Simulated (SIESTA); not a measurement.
SIESTA run on a (100) slab of CaO (cut from a parent of space group no. 225; 8 atoms in the cell): self-consistent single point.

Computed with GGA PBE, numerical atomic orbitals DZP, PseudoDojo PBE standard norm-conserving potentials (rewritten from UPF to PSML) in SIESTA.

The change in words: vacuum of 6 angstrom (first run: 14 Å). Reference geometry:
```xyz
8
Lattice="3.4114 0.0000 0.0000 -3.4114 3.4114 0.0000 0.0000 0.0000 21.2366" Properties=species:S:1:pos:R:3 pbc="T T T"
Ca     0.0000     0.0000     9.4122
Ca    -1.7057     1.7057     7.0000
Ca     0.0000     0.0000    14.2366
Ca    -1.7057     1.7057    11.8244
O      0.0000     0.0000     7.0000
O     -1.7057     1.7057     9.4122
O      0.0000     0.0000    11.8244
O     -1.7057     1.7057    14.2366
```

Reference input (self-consistent single point, DFT, GGA PBE, numerical atomic orbitals DZP, PseudoDojo PBE standard norm-conserving potentials (rewritten from UPF to PSML)): XC.functional = GGA; XC.authors = PBE; potentials = PseudoDojo PBE standard; PAO.BasisSize = DZP; PAO.EnergyShift = 0.01 Ry; MeshCutoff = 350 Ry; kgrid.MonkhorstPack = 5 5 1; OccupationFunction = FD; ElectronicTemperature = 232.09 K; MaxSCFIterations = 150; SCF.Mixer.Method = Pulay; SCF.Mixer.Weight = 0.25. This run's input differs from it in these lines:

```diff
@@ -14,3 +14,3 @@
     -6.446587135    6.446587135    0.000000000
-     0.000000000    0.000000000   40.131389944
+     0.000000000    0.000000000   25.013609292
 %endblock LatticeVectors
@@ -18,10 +18,10 @@
 %block AtomicCoordinatesAndAtomicSpecies
-     0.000000000    0.000000000    9.412217311  1
-    -1.705693500    1.705693500    6.999992459  1
-     0.000000000    0.000000000   14.236624541  1
-    -1.705693500    1.705693500   11.824399689  1
-     0.000000000    0.000000000    6.999992459  2
-    -1.705693500    1.705693500    9.412217311  2
-     0.000000000    0.000000000   11.824399689  2
-    -1.705693500    1.705693500   14.236624541  2
+     0.000000000    0.000000000    5.412220565  1
+    -1.705693500    1.705693500    3.000003223  1
+     0.000000000    0.000000000   10.236628777  1
+    -1.705693500    1.705693500    7.824411435  1
+     0.000000000    0.000000000    3.000003223  2
+    -1.705693500    1.705693500    5.412220565  2
+     0.000000000    0.000000000    7.824411435  2
+    -1.705693500    1.705693500   10.236628777  2
 %endblock AtomicCoordinatesAndAtomicSpecies
```

Output, abridged:

```
        iscf     Eharris(eV)        E_KS(eV)     FreeEng(eV)     dDmax    Ef(eV) dHmax(eV)
   scf:    1    -5961.661929    -6004.927763    -6004.927763  1.463355 -7.217616 12.800517
   scf:    2    -6022.451370    -6015.708820    -6015.708820  0.425833 -5.139099  4.223743
   scf:    3    -6016.793097    -6016.710558    -6016.710558  0.252558 -5.592493  0.660615
   scf:    4    -6016.784796    -6016.764568    -6016.764568  0.041036 -5.731753  0.389391
   scf:    5    -6016.782057    -6016.776681    -6016.776681  0.024315 -5.919020  0.183133
   scf:    6    -6016.783706    -6016.781013    -6016.781013  0.015150 -6.007434  0.027887
   scf:    7    -6016.780767    -6016.781049    -6016.781049  0.003254 -6.000713  0.044053
   scf:    8    -6016.781221    -6016.781165    -6016.781165  0.002016 -5.999124  0.006958
   scf:    9    -6016.781170    -6016.781168    -6016.781168  0.000399 -5.998081  0.000973
   scf:   10    -6016.781168    -6016.781168    -6016.781168  0.000052 -5.997771  0.000534
SCF Convergence by DM+H criterion
max |DM_out - DM_in|         :     0.0000521899
max |H_out - H_in|      (eV) :     0.0005335674
SCF cycle converged after 10 iterations

Using DM_out to compute the final energy and forces

siesta: E_KS(eV) =            -6016.7812

siesta: E_KS - E_eggbox =     -6016.7812

siesta: Atomic forces (eV/Ang):
     1   -0.000000    0.000000    0.016175
     2    0.000000    0.000000   -0.611611
     3   -0.000000   -0.000000    0.611611
     4    0.000000    0.000000   -0.016175
     5    0.000000   -0.000000   -0.083992
     6    0.000000   -0.000000   -0.011439
     7    0.000000    0.000000    0.011440
     8    0.000000    0.000000    0.083992
   Tot    0.000000    0.000000    0.000000
   Max    0.611611
   Res    0.178306    sqrt( Sum f_i^2 / 3N )
   Max    0.611611    constrained

   [... lines left out ...]
siesta: FreeEng =     -6016.781168
   [... lines left out ...]
siesta:    -0.020115    0.000294   -0.000000
siesta:     0.000294   -0.020128   -0.000000
siesta:    -0.000000   -0.000000   -0.029970

siesta: Cell volume =        154.042116 Ang**3

siesta: Pressure (static):
siesta:                Solid            Molecule  Units
siesta:           0.00025491          0.00013654  Ry/Bohr**3
siesta:           0.02340439          0.01253636  eV/Ang**3
siesta:          37.49796475         20.08546197  kBar
```

The run converged in 10 iterations. Against the reference run the free energy falls by 2.6 meV/atom, the largest force goes from 0.575 to 0.612 eV/Å and the gap on the mesh goes from 3.058 to 2.486 eV.

The starting cell has typed, rounded lattice constants, without a prior relaxation at this level. The slab is cut from that crystal, and its faces are unrelaxed. Its lattice was rescaled by up to half a per cent. Spin polarisation is off, though cut faces can carry moments; a gap of a slab can lie between surface states. Values carry the incompleteness of an atom-centred basis. The basis of the alkali or alkaline-earth atoms may lack their empty d shell, which can raise the gap.

Cost on one core of a shared machine: roughly 40 s.
